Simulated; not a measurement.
Consider Pt in the fcc (Cu type) structure (space group Fm-3m, No. 225; a = 3.972 Å; relaxed with 0.1 eV smearing). Axes: x, y, z lie along the cube axes.

Level of theory: plane-wave PAW DFT at the PBE level (unnamed code 420 eV), no SOC.

Strains are applied to the cell and any free atomic positions relax.

One change was made to it. Results:

```csv
quantity,base,after
"pressure (mean of the normal stresses, compression positive)",0.0 GPa,0.3 GPa
energy relative to the base (free energy F),0 meV/atom,+4.2 meV/atom
shortest interatomic distance,2.809 Å,2.761 Å
```

Q: What was done to the base?
(A) tensor shear ε_xy = +1.71 %
(B) tensor shear ε_xy = +1.14 %
(C) tensor shear ε_xy = +0.57 %
(D) tensor shear ε_xy = +0.29 %
(E) tensor shear ε_xy = +1.43 %

A: A, tensor shear ε_xy = +1.71 %. For comparison, the energy relative to the base in the other runs: tensor shear ε_xy = +1.43 % gives +2.9 meV/atom; tensor shear ε_xy = +1.14 % gives +1.8 meV/atom; tensor shear ε_xy = +0.29 % gives +0.1 meV/atom; tensor shear ε_xy = +0.57 % gives +0.5 meV/atom.

Whether these cells are dynamically stable was not tested. The final runs are not spin-polarised.
